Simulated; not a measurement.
A structure of Ti(Si,Ge)2 alloy cell TiGeSi (TiSi2 (C54) type start) off equilibrium:

```
CELL_PARAMETERS angstrom
      9.87834     0.00097     0.00198
      2.47128     8.42550     4.39571
      2.46962    -8.42670     4.39899
ATOMIC_POSITIONS crystal
  Ti 0.74814 0.00046 0.00124
  Ti 0.49731 0.74818 0.25084
  Ti 0.25126 0.00142 0.00336
  Ti 0.50230 0.25244 0.74775
  Ti 0.74916 0.50066 0.49939
  Ti 0.99961 0.75009 0.25167
  Ti 0.00395 0.25154 0.74612
  Ti 0.25028 0.50233 0.49789
  Ti 0.74874 0.37439 0.12616
  Ti 0.50200 0.12901 0.37386
  Ti 0.25341 0.37330 0.12771
  Ti 0.49685 0.62711 0.87629
  Ti 0.75079 0.87501 0.62172
  Ti 0.00486 0.12344 0.37378
  Ti 0.99688 0.62694 0.87356
  Ti 0.25066 0.87445 0.62183
  Ge 0.74531 0.17276 0.83364
  Ge 0.49308 0.92261 0.08602
  Ge 0.24665 0.16935 0.83711
  Si 0.50565 0.41638 0.57524
  Si 0.73780 0.66619 0.34137
  Ge 0.99829 0.92204 0.08566
  Si 0.99824 0.41801 0.58122
  Si 0.26024 0.66121 0.32938
  Ge 0.74953 0.83179 0.17655
  Si 0.50256 0.58697 0.41915
  Si 0.24981 0.82710 0.17685
  Ge 0.50205 0.07842 0.92025
  Ge 0.74650 0.33088 0.65591
  Ge 0.99978 0.57631 0.41484
  Ge 0.99842 0.07533 0.91741
  Ge 0.24817 0.33348 0.66110
  Si 0.76242 0.70804 0.77888
  Si 0.49717 0.45410 0.05090
  Ge 0.26187 0.70705 0.78127
  Ge 0.50011 0.95604 0.54366
  Si 0.74330 0.21593 0.29170
  Ge 0.99139 0.45818 0.05507
  Ge 0.00891 0.95019 0.54093
  Si 0.24413 0.21409 0.29859
  Ge 0.74629 0.54482 0.95054
  Si 0.50323 0.30121 0.21737
  Ge 0.25252 0.54710 0.96069
  Si 0.50623 0.78697 0.70987
  Si 0.75306 0.04432 0.45343
  Si 0.99512 0.28273 0.21136
  Si 0.99198 0.78347 0.70695
  Si 0.25398 0.04613 0.44390
```

Calculation: PBE (plane waves to 420 eV, PAW). No spin–orbit coupling; the runs are not spin-polarised. Its k-point mesh 4×4×4, Fermi–Dirac width 0.05 eV.

Question: What forces act on the atoms (eV/Å, in the order given), and what is the pressure?

Answer: 
```json
[
 {"atom": "Ti1", "Fx": "0.068", "Fy": "-0.127", "Fz": "0.033"},
 {"atom": "Ti2", "Fx": "0.011", "Fy": "-0.052", "Fz": "0.005"},
 {"atom": "Ti3", "Fx": "-0.131", "Fy": "-0.127", "Fz": "0.000"},
 {"atom": "Ti4", "Fx": "-0.098", "Fy": "-0.059", "Fz": "-0.020"},
 {"atom": "Ti5", "Fx": "-0.027", "Fy": "0.031", "Fz": "-0.092"},
 {"atom": "Ti6", "Fx": "0.109", "Fy": "-0.095", "Fz": "0.155"},
 {"atom": "Ti7", "Fx": "-0.217", "Fy": "-0.103", "Fz": "-0.104"},
 {"atom": "Ti8", "Fx": "-0.010", "Fy": "-0.036", "Fz": "-0.035"},
 {"atom": "Ti9", "Fx": "-0.100", "Fy": "-0.013", "Fz": "0.263"},
 {"atom": "Ti10", "Fx": "-0.080", "Fy": "-0.117", "Fz": "0.108"},
 {"atom": "Ti11", "Fx": "-0.021", "Fy": "0.024", "Fz": "0.095"},
 {"atom": "Ti12", "Fx": "0.134", "Fy": "-0.091", "Fz": "-0.189"},
 {"atom": "Ti13", "Fx": "0.028", "Fy": "-0.047", "Fz": "-0.107"},
 {"atom": "Ti14", "Fx": "-0.072", "Fy": "-0.029", "Fz": "0.119"},
 {"atom": "Ti15", "Fx": "0.104", "Fy": "-0.177", "Fz": "-0.105"},
 {"atom": "Ti16", "Fx": "0.192", "Fy": "0.058", "Fz": "-0.130"},
 {"atom": "Ge17", "Fx": "0.170", "Fy": "-0.027", "Fz": "-0.094"},
 {"atom": "Ge18", "Fx": "0.248", "Fy": "-0.271", "Fz": "-0.208"},
 {"atom": "Ge19", "Fx": "0.043", "Fy": "0.066", "Fz": "-0.084"},
 {"atom": "Si20", "Fx": "-0.055", "Fy": "-0.071", "Fz": "0.026"},
 {"atom": "Si21", "Fx": "0.324", "Fy": "0.216", "Fz": "-0.102"},
 {"atom": "Ge22", "Fx": "-0.023", "Fy": "-0.380", "Fz": "-0.134"},
 {"atom": "Si23", "Fx": "0.038", "Fy": "-0.095", "Fz": "0.022"},
 {"atom": "Si24", "Fx": "-0.169", "Fy": "0.103", "Fz": "0.021"},
 {"atom": "Ge25", "Fx": "-0.066", "Fy": "0.247", "Fz": "-0.133"},
 {"atom": "Si26", "Fx": "-0.164", "Fy": "-0.170", "Fz": "-0.013"},
 {"atom": "Si27", "Fx": "0.113", "Fy": "0.276", "Fz": "0.084"},
 {"atom": "Ge28", "Fx": "0.028", "Fy": "0.379", "Fz": "0.080"},
 {"atom": "Ge29", "Fx": "0.264", "Fy": "-0.107", "Fz": "0.154"},
 {"atom": "Ge30", "Fx": "-0.013", "Fy": "0.390", "Fz": "0.025"},
 {"atom": "Ge31", "Fx": "0.026", "Fy": "0.432", "Fz": "-0.043"},
 {"atom": "Ge32", "Fx": "0.158", "Fy": "-0.088", "Fz": "0.117"},
 {"atom": "Si33", "Fx": "-0.443", "Fy": "-0.551", "Fz": "0.123"},
 {"atom": "Si34", "Fx": "-0.048", "Fy": "0.281", "Fz": "-0.032"},
 {"atom": "Ge35", "Fx": "-0.344", "Fy": "-0.282", "Fz": "0.119"},
 {"atom": "Ge36", "Fx": "0.048", "Fy": "0.330", "Fz": "0.085"},
 {"atom": "Si37", "Fx": "0.063", "Fy": "-0.413", "Fz": "-0.040"},
 {"atom": "Ge38", "Fx": "-0.013", "Fy": "0.417", "Fz": "-0.055"},
 {"atom": "Ge39", "Fx": "-0.090", "Fy": "0.268", "Fz": "0.065"},
 {"atom": "Si40", "Fx": "-0.025", "Fy": "0.018", "Fz": "-0.014"},
 {"atom": "Ge41", "Fx": "0.049", "Fy": "-0.307", "Fz": "0.021"},
 {"atom": "Si42", "Fx": "-0.148", "Fy": "0.152", "Fz": "-0.156"},
 {"atom": "Ge43", "Fx": "-0.191", "Fy": "-0.174", "Fz": "-0.101"},
 {"atom": "Si44", "Fx": "-0.178", "Fy": "0.339", "Fz": "0.001"},
 {"atom": "Si45", "Fx": "-0.083", "Fy": "-0.210", "Fz": "0.004"},
 {"atom": "Si46", "Fx": "0.252", "Fy": "0.286", "Fz": "0.074"},
 {"atom": "Si47", "Fx": "0.450", "Fy": "0.357", "Fz": "0.119"},
 {"atom": "Si48", "Fx": "-0.115", "Fy": "-0.452", "Fz": "0.075"}
]
```

Pressure: -0.88 GPa.
